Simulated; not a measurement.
```xyz
28
Lattice="4.0585 0.0000 0.0000 -2.0292 3.5147 0.0000 0.0000 0.0000 46.7684" Properties=species:S:1:pos:R:3 pbc="T T T"
Ge     0.0000     0.0000    -0.0133
Ge     0.0000     0.0000     2.4963
Ge     0.0000     2.3432     3.3357
Ge     0.0000     2.3432     5.8411
Ge     0.0000     0.0000     6.6809
Ge     0.0000     0.0000     9.1870
Ge     0.0000     2.3432    10.0267
Ge     0.0000     2.3432    12.5321
Ge     0.0000     0.0000    13.3716
Ge     0.0000     0.0000    15.8812
Ge     0.0000     2.3432    16.7189
Ge     0.0000     2.3432    19.2084
Ge     0.0000     4.6863    20.0437
Ge     0.0000     4.6863    22.5332
Ge     0.0000     0.0000    23.3709
Ge     0.0000     0.0000    25.8805
Ge     0.0000     4.6863    26.7199
Ge     0.0000     4.6863    29.2253
Ge     0.0000     0.0000    30.0651
Ge     0.0000     0.0000    32.5712
Ge     0.0000     4.6863    33.4109
Ge     0.0000     4.6863    35.9163
Ge     0.0000     0.0000    36.7558
Ge     0.0000     0.0000    39.2654
Ge     0.0000     4.6863    40.1031
Ge     0.0000     4.6863    42.5926
Ge     0.0000     2.3432    43.4279
Ge     0.0000     2.3432    45.9174
```

Method: PBE (plane waves to 420 eV, PAW). No spin–orbit coupling; PBE gaps are too small against experiment. Its k-point mesh 12×12×2, Fermi–Dirac width 0.01 eV.

Q: This stack holds a planar fault. Which, and at what energy?

A: 2 × I2 fault in 2H of Ge (in a parent form that need not be the stable one), layers hhhhhcchhhhhcc; about -82 mJ/m² each.
